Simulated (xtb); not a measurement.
xtb 6.7.1, GFN2-xTB: C[CH2][Ge]([CH2]C)[CH2]C, charge +1, multiplicity 1, 22 atoms. The geometry is a generated start, not checked to be a minimum at this level.

- method = GFN2-xTB
- --acc = 1 (default)
- --etemp (K) = 300 (default)
- detailed input (--input) = none: ANC optimiser, Lindh (1995) Hessian, microcycle=20, maxdispl=1.0, hlow=0.01 (default)
- basis functions = 49
- valence electrons = 42

```xyz
22

C     -2.1571    -2.3721    -0.2616
C     -0.7248    -2.1403    -0.7381
Ge     0.0191    -0.3613    -0.1104
C     -1.1629     1.2749    -0.3248
C     -0.5208     2.5937     0.0783
C      1.8369    -0.3293     0.8018
C      2.7489     0.8211     0.3917
H     -2.5096    -3.3334    -0.6311
H     -2.2111    -2.3919     0.8266
H     -2.8320    -1.6033    -0.6345
H     -0.0582    -2.9250    -0.3732
H     -0.6824    -2.1424    -1.8310
H     -1.4818     1.2937    -1.3705
H     -2.0499     1.0740     0.2835
H     -0.1759     2.5697     1.1116
H     -1.2557     3.3929    -0.0065
H      0.3168     2.8420    -0.5716
H      1.6231    -0.2846     1.8743
H      2.3062    -1.2949     0.5934
H      2.3040     1.7874     0.6168
H      2.9832     0.7804    -0.6694
H      3.6839     0.7487     0.9448
```

Charge 1 and multiplicity 1 are set for this test and not shown to be the ground state.

The structure is relaxed from this start with --opt LEVEL for the levels crude, sloppy, loose, lax, normal, tight, vtight, extreme, once each. Up to the end of the extreme run atoms move by at most 0.89 Å along an axis.

Problem. Choose the cheapest level whose final energy lies within 5 meV of that of extreme.

Solution. normal: 27 cycles against 54, ending 0.94 meV above.

```csv
level,cycles,energy above the extreme run (meV),gradient norm (eV/Å)
crude,1,32,0.11
sloppy,1,32,0.11
loose,1,32,0.11
lax,1,32,0.11
normal,27,0.94,0.014
tight,37,0.045,0.0039
vtight,43,under 0.01,0.0040
extreme,54,—,0.0022
```
